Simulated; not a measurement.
We consider GaN (model structure, started from the HgO type, P6₄22, No. 181, 6 atoms in the cell), described by HSE06 (plane waves, PAW).

Settings: plane-wave cutoff 460 eV, 9×9×4 k mesh (along the axes of the cell as run), Fermi–Dirac smearing 0.05 eV, scalar-relativistic PAW data made under PBE.

Cell (relaxed with PBE-D3(BJ)):

GaN is modelled in the hexagonal space group P6₄22 (No. 181), Pearson symbol hP6. Conventional cell: a = b = 3.137 Å, c = 7.396 Å, α = β = 90.00°, γ = 120.00°. Ga on 3d is coordinated by 4 N at 1.995 Å. N on 3c has 4 Ga at 1.995 Å. (Neighbours: up to the widest gap in distance over summed covalent radii, below 1.35, at either atom; cation-cation and far metal-metal contacts left out.)

Q: What does this level give for the band gap?

A: 
band gap: 2.55 eV (on the SCF k mesh)

Note: the relaxation could raise the start's symmetry but not lower it, so the cell can be a saddle point; cell and atoms aren't relaxed at this level (pressure -3.1 GPa).

Spin–orbit coupling is not included.

The computed numbers hold no vibrational or temperature effects.

It cost around 5 core-minutes (rough) of CPU time.

A model structure was made by putting elements into a prototype or built by hand; it is no filed structure, need not be a known phase, and can be a saddle point held by its symmetry.
